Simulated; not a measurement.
Functionals compared on Br on the 1x1 (100) surface of monoclinic HfO2 (cut with top plane 2 O), one in a 1x1 cell, started at the site 'bridge O-O (span 5.3 Å)', in the program (plane waves, PAW). The structure was relaxed with PBE; the other rows are single points on it, each with its references at the same level. Cutoff 420 eV (500 eV for r2SCAN). The points keep PBE's geometry, so the relaxation of a polaron and the settling of charge on one site are left out.

Host crystal: monoclinic HfO2, with a band gap (PBE, scalar-relativistic without spin-orbit coupling).

Set-up: 25 atoms, 9.3 Å thick at the start under the adsorbate (thin: gaps and levels are the slab's own); mesh 4x4x1; 0.01 eV smearing; dipole correction on; 12 atoms held, the rest relaxed; no symmetry held; spin-polarised, ending with about 1.0 μB a cell; orders that need a larger cell were not tried, no spin-orbit, no U, no dispersion correction. At the end it is bonded to Hf. In PBE it is, or lies within 0.03 eV of, the lowest of the starts that converged. These notes are the PBE run's. RPBE: The program's check for a lower electronic state was not made. r2SCAN: The program's check for a lower electronic state was not made. Adsorption energies are against ½ Br2(g). A negative adsorption energy means that the adsorbate is more stable on the surface than in its reference.

```json
[
 {"functional": "PBE", "adsorption energy (eV)": "0.04", "gap of the slab on its k-mesh (eV)": "0.80", "highest filled level below the top vacuum level (eV)": "7.17", "magnetic moment of the cell (μB)": "1.00", "rough cost of the single point": "–"},
 {"functional": "RPBE", "adsorption energy (eV)": "0.24", "gap of the slab on its k-mesh (eV)": "0.86", "highest filled level below the top vacuum level (eV)": "7.11", "magnetic moment of the cell (μB)": "1.00", "rough cost of the single point": "roughly 7 core-minutes"},
 {"functional": "r2SCAN", "adsorption energy (eV)": "-0.16", "gap of the slab on its k-mesh (eV)": "1.26", "highest filled level below the top vacuum level (eV)": "7.57", "magnetic moment of the cell (μB)": "1.00", "rough cost of the single point": "around 13 core-minutes (rough)"}
]
```

The program is an electronic-structure code.
